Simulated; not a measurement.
Start from KTaO3 in the cubic perovskite structure (space group Pm-3m, No. 221; a = 4.024 Å). Axes: x, y, z lie along the cube axes.

Computed with PBE (PAW, no spin-orbit coupling).

Strains are applied to the cell and any free atomic positions relax.

One change was made to it. Results:

```csv
quantity,base,after
smallest direct gap,2.78 eV,2.65 eV
energy relative to the base (free energy F),0 meV/atom,+4.5 meV/atom
band gap,2.16 eV,2.10 eV
```

Problem. Which change produced these results?
A. tensor shear ε_xy = +0.33 %
B. tensor shear ε_xy = +1.00 %
C. tensor shear ε_xy = +1.67 %
D. tensor shear ε_xy = +2.00 %

Solution. C, tensor shear ε_xy = +1.67 %. For comparison, the energy relative to the base in the other runs: tensor shear ε_xy = +0.33 % gives +0.2 meV/atom; tensor shear ε_xy = +2.00 % gives +6.5 meV/atom; tensor shear ε_xy = +1.00 % gives +1.6 meV/atom.

With Ta present, leaving out spin-orbit coupling can change the band edges. Gaps are read on the SCF mesh and a high-symmetry path. No phonon test of stability was made.
